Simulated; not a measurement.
Hypothetical CsCl type NbP: thickness series

The reference is NbP in the CsCl type structure (space group Pm-3m, No. 221; a = 3.079 Å; a hypothetical phase, not in the database extracts checked). Axes: x, y, z lie along the cube axes.

Free-standing slabs (2 atom(s) a layer) normal to [110] with 15 Å of vacuum; in-plane cell held at bulk.

Calculations: DFT with PBEsol, PAW potentials and a 420 eV plane-wave cutoff, no SOC.

Notes on the quantities. excess energy per area of both faces: slab less bulk energy over the cell's area: twice a surface energy; uncertain by up to 0.2 J/m²; layer's space group: with vacuum.

```json
[
 {"variant": "base", "excess energy per area of both faces": "–", "thickness between the outermost nuclei": "–", "layer's space group": "–", "shortest interatomic distance": "2.667 Å"},
 {"variant": "1 layer", "excess energy per area of both faces": "–", "thickness between the outermost nuclei": "–", "layer's space group": "Pmmm (No. 47)", "shortest interatomic distance": "2.667 Å"},
 {"variant": "2 layers", "excess energy per area of both faces": "2.24 J/m²", "thickness between the outermost nuclei": "2.23 Å", "layer's space group": "Pmma (No. 51)", "shortest interatomic distance": "2.514 Å"},
 {"variant": "3 layers", "excess energy per area of both faces": "3.1 J/m²", "thickness between the outermost nuclei": "4.43 Å", "layer's space group": "Pmmm (No. 47)", "shortest interatomic distance": "2.534 Å"},
 {"variant": "4 layers", "excess energy per area of both faces": "2.7 J/m²", "thickness between the outermost nuclei": "6.59 Å", "layer's space group": "Pmma (No. 51)", "shortest interatomic distance": "2.507 Å"},
 {"variant": "5 layers", "excess energy per area of both faces": "2.9 J/m²", "thickness between the outermost nuclei": "8.76 Å", "layer's space group": "Pmmm (No. 47)", "shortest interatomic distance": "2.527 Å"},
 {"variant": "6 layers", "excess energy per area of both faces": "2.8 J/m²", "thickness between the outermost nuclei": "10.97 Å", "layer's space group": "Pmma (No. 51)", "shortest interatomic distance": "2.519 Å"},
 {"variant": "7 layers", "excess energy per area of both faces": "2.9 J/m²", "thickness between the outermost nuclei": "13.13 Å", "layer's space group": "Pmmm (No. 47)", "shortest interatomic distance": "2.524 Å"}
]
```

The excess energy carries the mismatch between the slab's and the bulk's meshes. The single layer was kept flat by symmetry, and with the in-plane cell held at bulk its shortest distance equals the bulk's by construction. Whether these cells are dynamically stable was not tested. All final runs are without spin polarisation. In this hypothetical CsCl type structure, unlike in its real semimetallic phase, NbP has a high density of states at the Fermi level and may be magnetic at this level of theory.
